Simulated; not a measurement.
This concerns the energy of configuration A over configuration B. The value is E(A) − E(B).

Cell A: a supercell of 64 sites of GaAs (zinc blende, F-43m) with O off the lattice sites (4 As at 2.41 Å); spin state with PBE: net moment 1.9 μB a cell, k-point mesh 2×2×2.
```xyz
65
Lattice="11.4937 0.0000 0.0000 0.0000 11.4937 0.0000 0.0000 0.0000 11.4937" Properties=species:S:1:pos:R:3 pbc="T T T"
Ga     0.0035     0.0000     0.0000
As     1.4359     1.4375     1.4375
Ga    -0.0024     2.8758     2.8758
As     1.4536     4.3017     4.3017
Ga     2.8734     0.0000     2.8699
As     4.3128     1.4394     4.3057
Ga     2.8734     2.8699     0.0000
As     4.3128     4.3057     1.4394
Ga     0.0116     0.0000     5.7468
As     1.4340     1.4394     7.1880
Ga    -0.0136     2.8870     8.6067
As     1.4340     4.3057    10.0543
Ga     2.8734     0.0000     8.6237
As     4.3110     1.4375    10.0561
Ga     2.8734     2.8618     5.7468
As     4.2932     4.3017     7.1920
Ga     0.0116     5.7468     0.0000
As     1.4340     7.1880     1.4394
Ga    -0.0136     8.6067     2.8870
As     1.4340    10.0543     4.3057
Ga     2.8734     5.7468     2.8618
As     4.2932     7.1920     4.3017
Ga     2.8734     8.6237     0.0000
As     4.3110    10.0561     1.4375
Ga     0.0422     5.7468     5.7468
As     1.4536     7.1920     7.1920
Ga    -0.0024     8.6179     8.6179
As     1.4359    10.0561    10.0561
Ga     2.8734     5.7468     8.6318
As     4.3128     7.1880    10.0543
Ga     2.8734     8.6318     5.7468
As     4.3128    10.0543     7.1880
Ga     5.7433     0.0000     0.0000
As     7.1791     1.4394     1.4394
Ga     5.7604     2.8870     2.8870
As     7.2295     4.3561     4.3561
Ga     8.6202     0.0000     2.8618
As    10.0654     1.4198     4.3017
Ga     8.6202     2.8618     0.0000
As    10.0654     4.3017     1.4198
Ga     5.7352     0.0000     5.7468
As     7.1751     1.4198     7.1920
Ga     5.7492     2.8758     8.6179
As     7.1751     4.3017    10.0739
Ga     8.6202     0.0000     8.6318
As    10.0614     1.4394    10.0543
Ga     8.6202     2.8312     5.7468
As    10.0110     4.3561     7.1375
Ga     5.7352     5.7468     0.0000
As     7.1751     7.1920     1.4198
Ga     5.7492     8.6179     2.8758
As     7.1751    10.0739     4.3017
Ga     8.6202     5.7468     2.8312
As    10.0110     7.1375     4.3561
Ga     8.6202     8.6318     0.0000
As    10.0614    10.0543     1.4394
Ga     5.7046     5.7468     5.7468
As     7.2295     7.1375     7.1375
Ga     5.7604     8.6067     8.6067
As     7.1791    10.0543    10.0543
Ga     8.6202     5.7468     8.6625
As    10.0654     7.1920    10.0739
Ga     8.6202     8.6625     5.7468
As    10.0654    10.0739     7.1920
O      8.6202     5.7468     5.7468
```

Cell B: a supercell of 64 sites of GaAs (zinc blende, F-43m) with O off the lattice sites (4 Ga at 2.08 Å); spin state with PBE: run without spin, k-point mesh 2×2×2.
```xyz
65
Lattice="11.4937 0.0000 0.0000 0.0000 11.4937 0.0000 0.0000 0.0000 11.4937" Properties=species:S:1:pos:R:3 pbc="T T T"
Ga     0.0017    -0.0017     0.0017
As     1.4367     1.4394     1.4367
Ga    -0.0305     2.8403     2.9039
As     1.4367     4.3101     4.2736
Ga     2.8717    -0.0017     2.8717
As     4.3129     1.4395     4.3129
Ga     2.9039     2.8403    -0.0305
As     4.2736     4.3101     1.4367
Ga    -0.0305     0.0305     5.7137
As     1.4367     1.4002     7.1835
Ga     0.0530     2.8572     8.6364
As     1.4367     4.3101    10.0934
Ga     2.9039     0.0305     8.6534
As     4.3871     1.5137     9.9800
Ga     2.8204     2.8572     5.7306
As     4.1666     4.3101     7.1835
Ga    -0.0305     5.7799    -0.0305
As     1.4367     7.1808     1.4367
Ga     0.0017     8.6219     2.8717
As     1.4367    10.0569     4.3128
Ga     2.9039     5.7799     2.9039
As     4.3871     7.1066     4.3871
Ga     2.8717     8.6219     0.0017
As     4.3128    10.0569     1.4367
Ga     0.0530     5.7630     5.7306
As     1.4367     7.2200     7.1835
Ga    -0.0305     8.5898     8.6534
As     1.4367    10.0569    10.0543
Ga     2.8204     5.7630     8.6364
As     4.3129     7.1807    10.0541
Ga     2.9039     8.5898     5.7137
As     4.2736    10.0569     7.1835
Ga     5.7137     0.0305    -0.0305
As     7.1835     1.4002     1.4367
Ga     5.7306     2.8572     2.8204
As     7.1835     4.3101     4.1666
Ga     8.6534     0.0305     2.9039
As     9.9800     1.5137     4.3871
Ga     8.6364     2.8572     0.0530
As    10.0934     4.3101     1.4367
Ga     5.7306    -0.0530     5.7306
As     7.1835     1.2932     7.1835
Ga     5.9829     3.1095     8.3842
As     7.1835     4.3101    10.2005
Ga     8.6364    -0.0530     8.6364
As    10.0541     1.4395    10.0541
Ga     8.3842     3.1095     5.9829
As    10.2005     4.3101     7.1835
Ga     5.7306     5.7630     0.0530
As     7.1835     7.2200     1.4367
Ga     5.7137     8.5898     2.9039
As     7.1835    10.0569     4.2736
Ga     8.6364     5.7630     2.8204
As    10.0541     7.1807     4.3129
Ga     8.6534     8.5898    -0.0305
As    10.0543    10.0569     1.4367
Ga     5.9829     5.5108     5.9829
As     7.1835     7.3271     7.1835
Ga     5.7306     8.6732     8.6364
As     7.1835    10.0569    10.0934
Ga     8.3842     5.5108     8.3842
As     9.9800     7.1066     9.9800
Ga     8.6364     8.6732     5.7306
As    10.0934    10.0569     7.1835
O      7.1835     4.3101     7.1835
```

All numbers come from an electronic-structure code, plane waves with PAW, its PAW set soft_1, cutoff 420 eV. The structures are at rest with PBE, within the held lattices. Neutral cells; Fermi-Dirac smearing of at most 0.05 eV in the solids, energies taken to zero width. Larger cells are relaxed from a start prepared with the learned potential CHGNet till forces fall under 0.03 eV/Å, which some starts already meet. A dispersion term (D3(BJ), or D4 for r2SCAN) was computed beside these levels and is taken off wherever the name lacks it. Space groups of crystals are read within 0.01 Å. No zero-point or thermal terms. No structure search was made; lower ones may exist. No search over spin orders was made beyond those shown. Values are for these cell sizes. Both cells have symmetry P-43m within 0.02 Å and got no random move, so less symmetric positions, which may lie lower, weren't tried.

**Question.** Estimate the value that PBE returns for this input.

**Answer.** 1.45 eV for A less B, so B lies lower.
